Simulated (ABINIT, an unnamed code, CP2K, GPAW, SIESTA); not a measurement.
## Code comparison for Be (P6_3/mmc, 2 atoms in the cell)

Self-consistent single point.

```
CELL_PARAMETERS angstrom
      2.23896     0.00000     0.00000
     -1.11948     1.93900     0.00000
      0.00000     0.00000     3.53335
ATOMIC_POSITIONS crystal
  Be 0.33333 0.66667 0.75000
  Be 0.66667 0.33333 0.25000
```

Shared settings, as the unnamed code writes them: kpoints.mp_grid.grid = 13 13 8; scf.occupations.method = fermi_dirac; scf.occupations.width = 0.05 eV. Potentials and cutoffs stand in the table.

```
code                                                                                                                            model  pressure (GPa)       cutoff
------  -----------------------------------------------------------------------------------------------------------------------------  --------------  -----------
GPAW                                                                            PBEsol, GPAW PAW datasets PBEsol (made by gpaw-setup)            2.82       850 eV
CP2K                                                       PBEsol, GPW, DZVP-MOLOPT-PBE-GTH basis, GTH-PBE potentials (POTENTIAL_UZH)            3.59  grid 650 Ry
unnamed                                                                                               PBEsol, PAW files made with PBE            2.76       420 eV
SIESTA  GGA PBEsol, numerical atomic orbitals DZP, PseudoDojo PBEsol standard norm-conserving potentials (rewritten from UPF to PSML)            3.95  grid 400 Ry
ABINIT                                                 PBEsol, norm-conserving pseudopotentials (PseudoDojo nc-sr-04 PBEsol standard)            3.51        88 Ry
```

The spread over the programs that give each value: pressure within 1.19 GPa.

CP2K and SIESTA use small atom-centred bases, whose incompleteness enters pressures, forces and empty levels differently from a plane-wave cutoff. The unnamed code's pressure is given at a fixed set of plane waves, as the other plane-wave codes print theirs. In the pressure, SIESTA (by 1.12) lies more than 1 GPa from the median of the plane-wave programs. That isn't a pure basis effect, since the valence differs too: GPAW and the unnamed code keep the Be 1s shell frozen here (4 electrons in the cell), while ABINIT, CP2K and SIESTA treat it as valence (8 electrons). SIESTA lies much closer to ABINIT, which has the same valence, than to the two PAW results.

The starting cell comes from a database of computed structures (which also holds hypothetical and non-ambient phases and stackings), without a prior relaxation at this level. Its lattice was rescaled by a random factor within 2.5 % of one.

Left out of this page: Elk and FLEUR (not drawn, or without a comparable value).

Keys are those of the unnamed code.
